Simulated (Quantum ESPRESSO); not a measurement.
Quantum ESPRESSO run on SiP₂O₇ (P6_3/m, 20 atoms in the cell): self-consistent single point

Computed with LDA (PZ), GBRV 1.5 ultrasoft (LDA) pseudopotentials (plane waves; Quantum ESPRESSO).

The input file:

```fortran
&control
 calculation = 'scf',
 prefix = 'SiP2O7',
 outdir = './tmp/',
 pseudo_dir = './',
 tprnfor = .true.,
 tstress = .true.,
/
&system
 ibrav = 4,
 celldm(1) = 8.9068273819,
 celldm(3) = 2.545374847908,
 nat = 20,
 ntyp = 3,
 ecutwfc = 40,
 ecutrho = 200,
 occupations = 'smearing',
 smearing = 'gauss',
 degauss = 0.0036749,
/
&electrons
 conv_thr = 1.0d-9,
 mixing_beta = 0.4,
/
ATOMIC_SPECIES
Si    28.0850  si_lda_v1.uspp.F.UPF
P     30.9738  p_lda_v1.5.uspp.F.UPF
O     15.9990  o_lda_v1.2.uspp.F.UPF
ATOMIC_POSITIONS alat
Si    0.0000000000    0.0000000000    1.2726874239
Si    0.0000000000    0.0000000000    0.0000000000
P     0.5000000000    0.2886751346    0.9667333672
P     0.0000000000    0.5773502692    1.5786414807
P     0.0000000000    0.5773502692    2.2394207912
P     0.5000000000    0.2886751346    0.3059540567
O     0.1000850000    0.2860741716    1.4918187446
O     0.3999150000    0.5799512321    1.0535561033
O     0.8022950000    0.2297132383    0.2191313207
O    -0.3022950000    0.6363121654    2.3262435272
O     0.2022100000    0.8096644705    1.4918187446
O     0.2977900000    0.0563609333    1.0535561033
O     0.3999150000    0.5799512321    0.2191313207
O     0.1000850000    0.2860741716    2.3262435272
O    -0.3022950000    0.6363121654    1.4918187446
O     0.8022950000    0.2297132383    1.0535561033
O     0.2977900000    0.0563609333    0.2191313207
O     0.2022100000    0.8096644705    2.3262435272
O     0.5000000000    0.2886751346    0.6363437120
O     0.0000000000    0.5773502692    1.9090311359
K_POINTS automatic
4 4 2  0 0 0
```

Output, abridged:

```
     G-vector sticks info
     --------------------
     sticks:   dense  smooth     PW     G-vecs:    dense   smooth      PW
     Sum        1099     871    253                74305    53029    8197

     bravais-lattice index     =            4
     lattice parameter (alat)  =       8.9068  a.u.
     unit-cell volume          =    1557.5840 (a.u.)^3
     number of atoms/cell      =           20
     number of atomic types    =            3
     number of electrons       =       112.00
     number of Kohn-Sham states=           67
     kinetic-energy cutoff     =      40.0000  Ry
     charge density cutoff     =     200.0000  Ry
     scf convergence threshold =      1.0E-09
     mixing beta               =       0.4000
     number of iterations used =            8  plain     mixing
     Exchange-correlation= SLA  PZ   NOGX NOGC
                           (   1   1   0   0   0   0   0)

     crystal axes: (cart. coord. in units of alat)
               a(1) = (   1.000000   0.000000   0.000000 )
               a(2) = (  -0.500000   0.866025   0.000000 )
               a(3) = (   0.000000   0.000000   2.545375 )

     reciprocal axes: (cart. coord. in units 2 pi/alat)
               b(1) = (  1.000000  0.577350 -0.000000 )
               b(2) = (  0.000000  1.154701  0.000000 )
               b(3) = (  0.000000 -0.000000  0.392869 )

     ./si_lda_v1.uspp.F.UPF
     Pseudo is Ultrasoft + core correction, Zval =  4.0
     Using radial grid of  899 points,  6 beta functions with:
     Q(r) pseudized with  8 coefficients,  rinner =    0.900   0.900   0.900
                                                       0.900   0.900

     ./p_lda_v1.5.uspp.F.UPF
     Pseudo is Ultrasoft + core correction, Zval =  5.0
     Using radial grid of  903 points,  6 beta functions with:
     Q(r) pseudized with  8 coefficients,  rinner =    1.300   1.300   1.300
                                                       1.300   1.300

   [... lines left out ...]
        18        O      tau(  18) = (   0.2022100   0.8096645   2.3262435  )
        19        O      tau(  19) = (   0.5000000   0.2886751   0.6363437  )
        20        O      tau(  20) = (   0.0000000   0.5773503   1.9090311  )

     number of k points=     8  Gaussian smearing, width (Ry)=  0.0037
                       cart. coord. in units 2pi/alat
        k(    1) = (   0.0000000   0.0000000   0.0000000), wk =   0.0625000
        k(    2) = (   0.0000000   0.0000000  -0.1964347), wk =   0.0625000
        k(    3) = (   0.0000000   0.2886751   0.0000000), wk =   0.3750000
        k(    4) = (   0.0000000   0.2886751  -0.1964347), wk =   0.3750000
        k(    5) = (   0.0000000  -0.5773503   0.0000000), wk =   0.1875000
        k(    6) = (   0.0000000  -0.5773503  -0.1964347), wk =   0.1875000
        k(    7) = (   0.2500000   0.4330127   0.0000000), wk =   0.3750000
        k(    8) = (   0.2500000   0.4330127  -0.1964347), wk =   0.3750000

     Dense  grid:    74305 G-vectors     FFT dimensions: (  45,  45, 108)

     Smooth grid:    53029 G-vectors     FFT dimensions: (  36,  36,  96)

     Initial potential from superposition of free atoms

     starting charge     111.9982, renormalised to     112.0000
     Self-consistent Calculation

     iteration #  1     ecut=    40.00 Ry     beta= 0.40
     Davidson diagonalization with overlap
     ethr =  1.00E-02,  avg # of iterations =  4.8

     total energy              =    -533.98161977 Ry
     estimated scf accuracy    <       4.69523648 Ry

     iteration #  2     ecut=    40.00 Ry     beta= 0.40
     Davidson diagonalization with overlap
     ethr =  4.19E-03,  avg # of iterations =  2.0

     total energy              =    -535.01309765 Ry
     estimated scf accuracy    <       0.13103126 Ry

     iteration #  3     ecut=    40.00 Ry     beta= 0.40
     Davidson diagonalization with overlap
     ethr =  1.17E-04,  avg # of iterations =  8.4

     total energy              =    -535.01168893 Ry
     estimated scf accuracy    <       0.04890279 Ry

   [... 5 blocks of this kind left out ...]

     iteration #  9     ecut=    40.00 Ry     beta= 0.40
     Davidson diagonalization with overlap
     ethr =  1.64E-10,  avg # of iterations =  2.6

     total energy              =    -535.01678860 Ry
     estimated scf accuracy    <       0.00000005 Ry

     iteration # 10     ecut=    40.00 Ry     beta= 0.40
     Davidson diagonalization with overlap
     ethr =  4.11E-11,  avg # of iterations =  2.0
     End of self-consistent calculation

          k = 0.0000 0.0000 0.0000 (  6615 PWs)   bands (ev):

   -18.3087 -17.8898 -17.6450 -16.6955 -15.8746 -15.1572 -14.5983 -14.5983
   -14.5758 -14.5758 -14.3027 -14.3027 -14.2766 -14.2766  -9.1117  -7.7018
    -7.4856  -5.4849  -5.1881  -4.4211  -4.0877  -4.0877  -3.8053  -3.8053
    -2.6630  -2.6630  -2.2556  -2.2556  -1.3230  -0.8110  -0.4733  -0.4733
     0.0581   0.0581   0.0661   0.0661   0.6017   0.7058   0.7058   1.2041
     1.3591   1.3591   1.4138   1.4138   2.0799   2.0947   2.2077   2.3821
     2.4305   2.4305   2.7213   2.7213   2.7364   2.7364   3.2777   3.2777
     9.5016  10.6984  10.8599  11.1307  11.8855  12.0821  12.0821  12.2446
    12.2973  12.7306  12.8183

          k = 0.0000 0.0000-0.1964 (  6574 PWs)   bands (ev):

   -18.1773 -18.1773 -17.1596 -17.1596 -15.4519 -15.4519 -14.5875 -14.5875
   -14.5875 -14.5875 -14.2892 -14.2892 -14.2892 -14.2892  -8.6629  -8.6629
    -6.3785  -6.3785  -4.6522  -4.6522  -3.9645  -3.9645  -3.9645  -3.9645
    -2.4411  -2.4411  -2.4411  -2.4411  -1.1099  -1.1099  -0.3321  -0.3321
    -0.3321  -0.3321   0.5066   0.5066   0.5066   0.5066   0.9609   0.9609
     1.3894   1.3894   1.3894   1.3894   2.1050   2.1050   2.2568   2.2568
     2.4980   2.4980   2.4980   2.4980   3.0843   3.0843   3.0843   3.0843
    10.0079  10.0079  11.0073  11.0073  11.9193  11.9193  12.4895  12.4895
    12.4896  12.7601  12.7604

   [... 6 blocks of this kind left out ...]

     the Fermi energy is     5.4761 ev

!    total energy              =    -535.01678861 Ry
     estimated scf accuracy    <          3.6E-10 Ry
     smearing contrib. (-TS)   =      -0.00000000 Ry
     internal energy E=F+TS    =    -535.01678861 Ry

     The total energy is F=E-TS. E is the sum of the following terms:
     one-electron contribution =    -293.67720233 Ry
     hartree contribution      =     207.36181001 Ry
     xc contribution           =    -136.05310219 Ry
     ewald contribution        =    -312.64829409 Ry

     convergence has been achieved in  10 iterations

     Forces acting on atoms (cartesian axes, Ry/au):

   [... lines left out ...]
     atom    8 type  3   force =    -0.00273396    0.01586672    0.00719093
     atom    9 type  3   force =     0.01510796   -0.00556568   -0.00719093
     atom   10 type  3   force =    -0.01510796    0.00556568    0.00719093
     atom   11 type  3   force =     0.01237400    0.01030104   -0.00719093
     atom   12 type  3   force =    -0.01237400   -0.01030104    0.00719093
     atom   13 type  3   force =    -0.00273396    0.01586672   -0.00719093
     atom   14 type  3   force =     0.00273396   -0.01586672    0.00719093
     atom   15 type  3   force =    -0.01510796    0.00556568   -0.00719093
     atom   16 type  3   force =     0.01510796   -0.00556568    0.00719093
     atom   17 type  3   force =    -0.01237400   -0.01030104   -0.00719093
     atom   18 type  3   force =     0.01237400    0.01030104    0.00719093
     atom   19 type  3   force =     0.00000000    0.00000000    0.00000000
     atom   20 type  3   force =     0.00000000    0.00000000    0.00000000

     Total force =     0.061642     Total SCF correction =     0.000048

          total   stress  (Ry/bohr**3)                   (kbar)     P=        0.57
   0.00001142  -0.00000000   0.00000000            1.68       -0.00        0.00
  -0.00000000   0.00001142   0.00000000           -0.00        1.68        0.00
   0.00000000   0.00000000  -0.00001128            0.00        0.00       -1.66

   JOB DONE.
```

The run converged in 10 iterations.

The starting cell comes from a database of computed structures (which also holds hypothetical and non-ambient phases and stackings), without a prior relaxation at this level.

Cost on one core of a shared machine: roughly 2 min.
